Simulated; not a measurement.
Consider a 32-atom cell of Ga(N,As) started in the wurtzite structure, site fractions N 0.938, As 0.062, short-range order -0.07 in the first shell of the mixed sites (0 is random, a negative value favours unlike neighbours), space group P3m1 at the end, an ordered arrangement that its symmetry holds. Its start:

```
CELL_PARAMETERS angstrom
      6.53504     0.00000     0.00000
     -3.26752     5.65951     0.00000
      0.00000     0.00000    10.64618
ATOMIC_POSITIONS crystal
  Ga 0.16974 0.33026 0.00602
  Ga 0.16582 0.33418 0.49668
  Ga 0.16974 0.83948 0.00602
  Ga 0.16582 0.83163 0.49668
  Ga 0.66052 0.33026 0.00602
  Ga 0.66837 0.33418 0.49668
  Ga 0.66667 0.83333 0.00159
  Ga 0.66667 0.83333 0.46487
  Ga 0.33333 0.16667 0.25175
  Ga 0.33333 0.16667 0.75038
  Ga 0.33007 0.66503 0.24380
  Ga 0.29244 0.64622 0.76485
  Ga 0.83497 0.16993 0.24380
  Ga 0.85378 0.20756 0.76485
  Ga 0.83497 0.66503 0.24380
  Ga 0.85378 0.64622 0.76485
  N  0.16840 0.33160 0.18861
  N  0.16683 0.33317 0.68813
  N  0.16840 0.83679 0.18861
  N  0.16683 0.83366 0.68813
  N  0.66321 0.33160 0.18861
  N  0.66634 0.33317 0.68813
  N  0.66667 0.83333 0.18762
  As 0.66667 0.83333 0.68239
  N  0.33333 0.16667 0.43847
  N  0.33333 0.16667 0.93847
  N  0.32427 0.66213 0.42716
  N  0.32532 0.66266 0.94891
  N  0.83787 0.17573 0.42716
  N  0.83734 0.17468 0.94891
  N  0.83787 0.66213 0.42716
  N  0.83734 0.66266 0.94891
```

The mixing enthalpy is taken against the end members in the wurtzite type (which need not be the stable form of GaAs), relaxed in the same cell and mesh.

Calculation: PBE (plane waves to 420 eV, PAW). No spin–orbit coupling; PBE gaps are too small against experiment. Its k-point mesh 4×4×2, Fermi–Dirac width 0.01 eV.

```json
[
 {"end member": "GaN", "weight": "0.938", "volume per atom (Å³)": "11.76"},
 {"end member": "GaAs", "weight": "0.062", "volume per atom (Å³)": "23.69"}
]
```

Predict the alloy's volume, bond lengths, mixing enthalpy and gap.


* **volume per atom**: 12.36 Å³
* **Ga–N bonds**: 1.989 Å on average, from 1.957 to 2.021 (60)
* **As–Ga bonds**: 2.258 Å on average, from 2.247 to 2.291 (4)
* **mixing enthalpy per site of the mixed sublattice**: 186 meV
* **departure of the mean lattice parameter from Vegard's line**: under 0.15 %, inside the noise of the relaxations
* **PBE gap over the mesh and listed points off it**: 0.42 eV
